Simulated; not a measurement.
Band offset of AlP/CuBr (110) on AlP by the potential line-up, from a (110) superlattice of 7 layers of AlP and 7 of CuBr (both in the zinc blende type), in-plane lattice that of AlP; the cell holds Al7P7Cu7Br7. Offsets are the edge of CuBr less that of AlP.

Level of theory: PBE (plane waves to 420 eV, PAW). No spin–orbit coupling; PBE gaps are too small against experiment. Its k-point mesh 6×5×1, Fermi–Dirac width 0.01 eV.

```
quantity (eV)                                        AlP   CuBr
-------------------------------------------------  -----  -----
valence edge over the bulk's mean potential (PBE)  2.664  4.013
conduction edge over the same (PBE)                4.296  4.466
```

In the superlattice the mean electrostatic potential energy in CuBr lies -0.596 eV against that in AlP (PBE).

Work out the offsets and the type of alignment.

Valence: 4.013 − (2.664) + (-0.596) = +0.753 eV. Conduction: 4.466 − (4.296) + (-0.596) = -0.426 eV. Within PBE the junction is type I (straddling), with both edges of the strained CuBr inside the gap of AlP. PBE makes the gap of CuBr far too small, so the real conduction offset, and with it the type, may differ.
